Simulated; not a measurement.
Start of a relaxation of tetragonal MoSi2 (0 0 1) on zinc-blende CdTe (0 0 1) (film strained to the substrate, started from cuts of the bulks and a machine-learned relaxation; slabs Cd4Te4 and Mo8Si16, which can lie off the formulas), prepared with a machine-learned potential:

```
CELL_PARAMETERS angstrom
      4.68105     0.00000     0.00279
      0.00000     4.68105     0.00206
      1.57865     0.79365    30.38529
ATOMIC_POSITIONS crystal
  Cd 0.93300 0.96746 0.20161
  Cd 0.47091 0.48751 0.09259
  Cd 0.85964 0.93931 0.42104
  Cd 0.39642 0.44780 0.31087
  Te 0.95283 0.47713 0.14773
  Te 0.51659 0.01611 0.03817
  Te 0.87721 0.44231 0.36804
  Te 0.41421 0.95721 0.25721
  Mo 0.77811 0.72209 0.66507
  Mo 0.27808 0.22222 0.66516
  Si 0.76401 0.21484 0.70591
  Si 0.26409 0.71469 0.70579
  Si 0.83302 0.74611 0.50045
  Si 0.33362 0.23949 0.50024
  Mo 0.82081 0.24486 0.53804
  Mo 0.32090 0.73625 0.53762
  Si 0.80691 0.74471 0.58061
  Si 0.30656 0.23856 0.58047
  Si 0.79244 0.22880 0.62299
  Si 0.29248 0.72928 0.62270
  Mo 0.69144 0.67387 0.91879
  Mo 0.18410 0.17668 0.91882
  Si 0.67032 0.16712 0.95650
  Si 0.17969 0.66974 0.95555
  Si 0.75009 0.70892 0.75075
  Si 0.24979 0.20830 0.75081
  Mo 0.73515 0.20079 0.79161
  Mo 0.23549 0.70086 0.79158
  Si 0.72063 0.69267 0.83392
  Si 0.22009 0.19356 0.83393
  Si 0.70493 0.18399 0.87576
  Si 0.20765 0.68736 0.87606
```

Calculation: PBE (plane waves to 420 eV, PAW). No spin–orbit coupling; the runs are not spin-polarised. Its k-point mesh 7×7×1, Fermi–Dirac width 0.05 eV.

Held fixed: cell quantities a, b, gamma; free forces relaxed under 0.04 eV/Å.

Task: What does it relax into, and how much energy is released?

Result: The energy falls by 0.397 eV, and the end has space group P1.

```
CELL_PARAMETERS angstrom
      4.68077    -0.00062     0.05071
     -0.00066     4.67955     0.11832
      1.88931     1.54769    30.70800
ATOMIC_POSITIONS crystal
  Cd 0.97101 0.97650 0.19737
  Cd 0.58426 0.53238 0.08803
  Cd 0.88277 0.86768 0.41486
  Cd 0.42899 0.42253 0.30542
  Te 0.03427 0.50290 0.14463
  Te 0.42644 0.05479 0.04254
  Te 0.90216 0.39463 0.36125
  Te 0.44837 0.94883 0.25252
  Mo 0.77641 0.74311 0.66568
  Mo 0.27561 0.24362 0.66570
  Si 0.75568 0.22251 0.70752
  Si 0.25628 0.72280 0.70742
  Si 0.85598 0.82631 0.49854
  Si 0.35445 0.32523 0.50102
  Mo 0.83594 0.30587 0.53943
  Mo 0.33628 0.80631 0.53923
  Si 0.81651 0.78525 0.58108
  Si 0.31592 0.28527 0.58154
  Si 0.79590 0.26429 0.62340
  Si 0.29628 0.76459 0.62335
  Mo 0.65563 0.61699 0.92020
  Mo 0.15197 0.11763 0.91901
  Si 0.62765 0.09627 0.96124
  Si 0.14260 0.59803 0.95905
  Si 0.73495 0.70071 0.75154
  Si 0.23428 0.20083 0.75162
  Mo 0.71467 0.18015 0.79311
  Mo 0.21486 0.68013 0.79325
  Si 0.69475 0.65912 0.83562
  Si 0.19357 0.15902 0.83564
  Si 0.67170 0.13810 0.87770
  Si 0.17503 0.63821 0.87792
```
